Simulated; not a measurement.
Base system: ZnS in the zinc blende structure (space group F-43m, No. 216; a = 5.3567 Å).

Perturbation: a hydrostatic pressure of 2.1 GPa.

Levels (PAW): PBEsol (420 eV, no spin-orbit coupling); r2SCAN (500 eV, spin-orbit coupling left out).

The geometry is relaxed with PBEsol.

- PBEsol lowest conduction level above the VBM at special points: Γ 2.20 eV; X 3.11 eV; L 3.28 eV; U 3.92 eV
- PBEsol electron mass: 0.17 mₑ (at Γ)
- PBEsol width of the top valence band: 2.96 eV

With r2SCAN at the same geometry, the lowest conduction level above the VBM at special points goes from Γ 2.20 eV; X 3.11 eV; L 3.28 eV; U 3.92 eV to Γ 2.91 eV; X 3.60 eV; L 3.91 eV; U 4.44 eV; the electron mass changes from 0.17 mₑ (at Γ) to 0.20 mₑ (at Γ); the width of the top valence band goes up by 0.033 eV, from 2.96 eV to 3.00 eV.

Single points use the geometry relaxed with PBEsol. Their cutoffs differ, which shifts pressures a little. The levels and masses belong to the bands next to the band gap. Load acts through the strain it causes; cell and atoms are relaxed under it. Masses are band curvatures over ±0.01 Å⁻¹ around the edge. Whether these cells are dynamically stable was not tested. Zinc blende ZnS turns to the denser rock salt structure only at pressures far above 2.1 GPa; that phase was not computed.
